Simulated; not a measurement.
We consider cubic perovskite KCoF3, described by r²SCAN (plane waves, hard PAW).

Numerical settings: plane-wave cutoff 1050 eV, 8×8×8 k mesh, Fermi–Dirac smearing 0.05 eV, magnetic order G, spin-polarised with opposed moments.

Computed at the level's own relaxed cell.

Question: What does this level give for the volume per atom and equilibrium lattice constant a?

Answer: 
volume per atom: 13.17 Å³/atom
equilibrium lattice constant a: 4.038 Å

Note: the magnetic order was assumed, not searched for or taken from measurement. The cell was held cubic, and the run ended in a state without a band gap, whereas real KCoF3 is an insulator.
